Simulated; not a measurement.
Base system: PbO (space group P4/nmm, No. 129; a = 4.034 Å, c = 4.994 Å; layered, stacked along the Cartesian z axis). Axes: x, y, z lie along a, b, c of the conventional cell.

Level of theory: PBE-D3(BJ), PAW, cutoff 420 eV, no spin-orbit coupling.

It is then changed as follows: the cell is compressed by 2.40 % along z with no lateral relaxation, atoms relaxed at fixed cell.

Problem. Predict the stress tensor and what it implies for the stiffness.

Solution. Stress of the strained cell less that of the base (GPa, compression positive):
```
   0.43    0.00    0.00
   0.00    0.43    0.00
   0.00    0.00    0.57
```

Then −Δσ_ii/ε with ε = -0.0240 gives secant stiffness values (nonlinear terms included at this strain): C33 ≈ 24 GPa, C13 ≈ 18 GPa and C23 ≈ 18 GPa.

No phonon test of stability was made. The D3 term's C6 switches between coordination references near this geometry, which can add small steps to energies.
